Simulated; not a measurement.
Start of a relaxation of (InP)4/(AlAs)4 wurtzite (10-10) superlattice on InP (InP and AlAs held in this type, which need not be the stable form):

```
CELL_PARAMETERS angstrom
      4.20770     0.00000     0.00000
      0.00000     6.90156     0.00000
      0.00000     0.00000    28.20075
ATOMIC_POSITIONS crystal
  In 0.00000 0.00000 0.00000
  P  0.00000 0.37600 0.00000
  In 0.50000 0.50000 0.04306
  P  0.50000 0.87600 0.04306
  In 0.50000 0.00000 0.12917
  P  0.50000 0.37600 0.12917
  In 0.00000 0.50000 0.17223
  P  0.00000 0.87600 0.17223
  In 0.00000 0.00000 0.25835
  P  0.00000 0.37600 0.25835
  In 0.50000 0.50000 0.30140
  P  0.50000 0.87600 0.30140
  In 0.50000 0.00000 0.38752
  P  0.50000 0.37600 0.38752
  In 0.00000 0.50000 0.43058
  P  0.00000 0.87600 0.43058
  Al 0.00000 0.00000 0.51391
  As 0.00000 0.37600 0.51391
  Al 0.50000 0.50000 0.55419
  As 0.50000 0.87600 0.55419
  Al 0.50000 0.00000 0.63474
  As 0.50000 0.37600 0.63474
  Al 0.00000 0.50000 0.67501
  As 0.00000 0.87600 0.67501
  Al 0.00000 0.00000 0.75556
  As 0.00000 0.37600 0.75556
  Al 0.50000 0.50000 0.79584
  As 0.50000 0.87600 0.79584
  Al 0.50000 0.00000 0.87639
  As 0.50000 0.37600 0.87639
  Al 0.00000 0.50000 0.91667
  As 0.00000 0.87600 0.91667
```

The numbers are results of PBE (plane waves to 420 eV, PAW), not measurements. No spin–orbit coupling. Its k-point mesh 6×4×1, Fermi–Dirac width 0.01 eV.

Held fixed: cell quantities a, b, angles; free forces relaxed under 0.02 eV/Å.

Task: What does it relax into, and how much energy is released?

Result: The energy falls by 0.444 eV, and the end has space group Pmc2_1, which the start had and the run cannot lower.

```
CELL_PARAMETERS angstrom
      4.20770     0.00000     0.00000
      0.00000     6.90156     0.00000
      0.00000     0.00000    28.21836
ATOMIC_POSITIONS crystal
  In 0.00000 0.01003 0.00078
  P  0.00000 0.38701 0.99860
  In 0.50000 0.51218 0.04209
  P  0.50000 0.88727 0.04413
  In 0.50000 0.01291 0.13000
  P  0.50000 0.38776 0.12835
  In 0.00000 0.51280 0.17153
  P  0.00000 0.88767 0.17298
  In 0.00000 0.01280 0.25905
  P  0.00000 0.38767 0.25760
  In 0.50000 0.51291 0.30058
  P  0.50000 0.88776 0.30223
  In 0.50000 0.01218 0.38849
  P  0.50000 0.38727 0.38644
  In 0.00000 0.51003 0.42980
  P  0.00000 0.88701 0.43198
  Al 0.00000 0.99292 0.51225
  As 0.00000 0.36097 0.51734
  Al 0.50000 0.49122 0.55502
  As 0.50000 0.86169 0.55075
  Al 0.50000 0.99005 0.63348
  As 0.50000 0.36154 0.63722
  Al 0.00000 0.49028 0.67579
  As 0.00000 0.86169 0.67234
  Al 0.00000 0.99028 0.75478
  As 0.00000 0.36169 0.75824
  Al 0.50000 0.49005 0.79709
  As 0.50000 0.86154 0.79335
  Al 0.50000 0.99122 0.87556
  As 0.50000 0.36169 0.87983
  Al 0.00000 0.49292 0.91832
  As 0.00000 0.86097 0.91324
```
